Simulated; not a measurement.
## KI, response to strain

Consider KI in the rock salt structure (space group Fm-3m, No. 225; a = 7.1824 Å).

Strains are applied to the cell and any free atomic positions relax.

All numbers come from PBE (PAW; 420 eV plane waves; no spin-orbit coupling).

| isotropic strain (%) | pressure (GPa) |
|---|---|
| -3 | 1.2 |
| -2.5 | 1.0 |
| -1.5 | 0.5 |
| -0.5 | 0.2 |
| 0 | 0.0 |
| 1 | -0.3 |
| 1.5 | -0.4 |
| 2 | ? |
| 2.5 | -0.7 |

Fit P = P₀ − Bδ + Cδ² with δ = (1 + ε)³ − 1 to the rows shown and predict the withheld row.

Least squares on the printed values gives P₀ = 0.0 GPa, B = 11.1 GPa, C = 28.6 GPa (largest residual 0.1 GPa); this predicts -0.6 GPa, and the run gives -0.5 GPa, in agreement.

Whether these cells are dynamically stable was not tested.
